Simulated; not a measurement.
**(BaZrO3)n/(SrHfO3)m (001) superlattices, cubic perovskite type**

Atoms and period relaxed at a fixed in-plane lattice; gaps on the mesh and listed points. Materials are held in the type named, stable or not. Perovskites are cubic and untilted by symmetry.

Computed with PBE (plane waves to 420 eV, PAW). Spin–orbit coupling is left out; PBE gaps are too small against experiment.

```csv
n/m,in-plane lattice,period (Å),PBE gap (eV)
(1) 1/4,BaZrO3,20.70,3.32
(2) 2/2,BaZrO3,16.69,3.20
(3) 4/4,BaZrO3,33.38,3.12
(4) 4/4,SrHfO3,33.69,3.22
(5) 5/3,SrHfO3,33.80,3.19
(6) 8/1,SrHfO3,38.32,3.16
```
